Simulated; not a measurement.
# tetragonal MoSi2 (1 1 0) on silicon (0 0 1), C on 3 of 6 substrate sites at each interface (film strained to the substrate, started from cuts of the bulks and a machine-learned relaxation)

A periodic stack without vacuum, tetragonal MoSi2 (1 1 0) on silicon (0 0 1), C on 3 of 6 substrate sites at each interface (film strained to the substrate, started from cuts of the bulks and a machine-learned relaxation): substrate slab Si66C6, film Mo20Si40, surface cells [[2, 0], [2, 3]] and [[2, 1], [-1, 2]], film strained by -1.7 and +2.0 %, outermost planes Si/Si and MoSi/MoSi as cut, which need not be the usual terminations and can put a slab off its formula.

The start was prepared with a machine-learned potential, and the result is one local minimum, with the in-plane cell held and forces under 0.04 eV/Å; the film can end far from its bulk form.

All values below come from PBE (plane waves to 420 eV, PAW). Scalar-relativistic, without spin–orbit coupling; the runs are not spin-polarised; PBE gaps are too small against experiment. Its k-point mesh 4×3×1, Fermi–Dirac width 0.05 eV.

The interface area is 89.8 Å², the period is 24.44 Å and the gaps between the outermost planes at the two interfaces is 1.52 and 1.52 Å. The Mo–Si contacts across the interfaces within 1.22 times the sum of covalent radii comes out as 12, mean 2.66 Å and the Si–Si contacts across the interfaces within 1.22 times the sum of covalent radii comes out as 12, mean 2.39 Å. The C–Mo contacts across the interfaces within 1.22 times the sum of covalent radii is 6, mean 2.29 Å. The C–Si contacts across the interfaces within 1.22 times the sum of covalent radii comes out as 4, mean 1.88 Å, the hole barrier (PBE) is 0.03 eV and the electron barrier (PBE) is 0.58 eV.

```
CELL_PARAMETERS angstrom
      7.73458     0.00059     0.14747
     -3.86505    11.60219    -0.23602
      3.39872    -0.02358    24.50984
ATOMIC_POSITIONS crystal
  Si 0.98369 0.94657 0.06368
  Si 0.39406 0.94846 0.08293
  Si 0.10488 0.28363 0.07206
  Si 0.67018 0.27697 0.08676
  Si 0.31874 0.61830 0.06455
  Si 0.72872 0.61505 0.08362
  C  0.23646 0.96449 0.03681
  Si 0.68656 0.97974 0.03672
  Si 0.45063 0.31255 0.04348
  C  0.88844 0.27559 0.04309
  C  0.55381 0.60152 0.03837
  Si 0.99009 0.58183 0.03797
  Si 0.73064 0.11411 0.18856
  Si 0.21432 0.12202 0.18669
  Si 0.90032 0.45798 0.18895
  Si 0.37884 0.44842 0.18660
  Si 0.05627 0.78094 0.18686
  Si 0.56193 0.79110 0.18592
  Si 0.99688 0.11189 0.12520
  Si 0.49686 0.11335 0.13883
  Si 0.16641 0.45712 0.12609
  Si 0.66747 0.45027 0.13789
  Si 0.33133 0.77591 0.13043
  Si 0.84170 0.79226 0.13015
  Si 0.84242 0.95522 0.29916
  Si 0.33749 0.95582 0.29886
  Si 0.99506 0.29052 0.30162
  Si 0.50025 0.28754 0.29694
  Si 0.17424 0.62357 0.29977
  Si 0.66802 0.62322 0.29869
  Si 0.11740 0.95387 0.24124
  Si 0.61595 0.95225 0.24529
  Si 0.26607 0.28686 0.24455
  Si 0.78245 0.28783 0.24214
  Si 0.44963 0.62209 0.24080
  Si 0.94844 0.62224 0.24586
  Si 0.61481 0.12495 0.41350
  Si 0.11838 0.12482 0.40847
  Si 0.77018 0.46015 0.40977
  Si 0.28315 0.45921 0.41217
  Si 0.95112 0.79321 0.41309
  Si 0.45539 0.79477 0.40904
  Si 0.88986 0.12376 0.35561
  Si 0.39690 0.12359 0.35455
  Si 0.05605 0.45950 0.35737
  Si 0.55251 0.45649 0.35269
  Si 0.22690 0.79124 0.35550
  Si 0.73277 0.79181 0.35514
  Si 0.72604 0.95487 0.52418
  Si 0.23230 0.97106 0.52386
  Si 0.90144 0.29691 0.51654
  Si 0.38186 0.28981 0.52814
  Si 0.06876 0.63366 0.51545
  Si 0.55668 0.63499 0.52911
  Si 0.00859 0.96615 0.46747
  Si 0.50329 0.95600 0.46837
  Si 0.17750 0.28909 0.46539
  Si 0.66356 0.29854 0.46771
  Si 0.35153 0.63285 0.46576
  Si 0.82540 0.62504 0.46760
  C  0.53696 0.14551 0.61595
  Si 0.99276 0.16505 0.61631
  Si 0.72770 0.43374 0.61078
  C  0.20297 0.47178 0.61113
  C  0.85536 0.78257 0.61746
  Si 0.28993 0.76716 0.61757
  Si 0.74361 0.13201 0.57072
  Si 0.31127 0.12863 0.58972
  Si 0.02659 0.47033 0.56763
  Si 0.43984 0.46316 0.58221
  Si 0.07502 0.79858 0.57134
  Si 0.64730 0.80032 0.59058
  Mo 0.67798 0.27545 0.68614
  Mo 0.87374 0.66401 0.68779
  Mo 0.09305 0.07197 0.68909
  Mo 0.27599 0.46994 0.68823
  Mo 0.48948 0.86519 0.68966
  Mo 0.53998 0.07050 0.77969
  Mo 0.73391 0.47191 0.78194
  Mo 0.94203 0.87225 0.78008
  Mo 0.13454 0.27359 0.78007
  Mo 0.33477 0.67043 0.78195
  Mo 0.39615 0.87464 0.87424
  Mo 0.59030 0.27501 0.87234
  Mo 0.79550 0.67642 0.87462
  Mo 0.99255 0.07645 0.87234
  Mo 0.18737 0.47331 0.87421
  Mo 0.25656 0.67493 0.96523
  Mo 0.44374 0.08298 0.96654
  Mo 0.63511 0.47147 0.96816
  Mo 0.86023 0.88170 0.96461
  Mo 0.04056 0.27699 0.96611
  Si 0.01442 0.28616 0.69004
  Si 0.19650 0.65349 0.69240
  Si 0.42798 0.06050 0.67974
  Si 0.60085 0.47606 0.69600
  Si 0.83650 0.87702 0.68023
  Si 0.93829 0.46948 0.68724
  Si 0.16188 0.88142 0.68785
  Si 0.34547 0.27252 0.68814
  Si 0.54365 0.66821 0.68957
  Si 0.74972 0.05701 0.68703
  Si 0.87413 0.07166 0.77891
  Si 0.06726 0.47191 0.78202
  Si 0.27535 0.87128 0.77984
  Si 0.47298 0.27011 0.77788
  Si 0.67530 0.67430 0.77996
  Si 0.79782 0.27007 0.77869
  Si 0.00033 0.67382 0.78129
  Si 0.20863 0.07421 0.77943
  Si 0.39904 0.47198 0.78478
  Si 0.60566 0.86898 0.78081
  Si 0.73026 0.87561 0.87444
  Si 0.92368 0.27499 0.87228
  Si 0.12768 0.67526 0.87538
  Si 0.32733 0.07265 0.87437
  Si 0.52711 0.47682 0.87640
  Si 0.65410 0.07306 0.87300
  Si 0.85273 0.47682 0.87558
  Si 0.06381 0.87790 0.87345
  Si 0.25814 0.27492 0.86951
  Si 0.46011 0.67266 0.87489
  Si 0.59372 0.68646 0.97453
  Si 0.78158 0.09348 0.96192
  Si 0.96463 0.46082 0.96423
  Si 0.18619 0.87007 0.97402
  Si 0.36707 0.27095 0.95828
  Si 0.51466 0.86560 0.96641
  Si 0.70242 0.27749 0.96705
  Si 0.92621 0.69005 0.96729
  Si 0.11113 0.07867 0.96472
  Si 0.30750 0.47441 0.96613
```
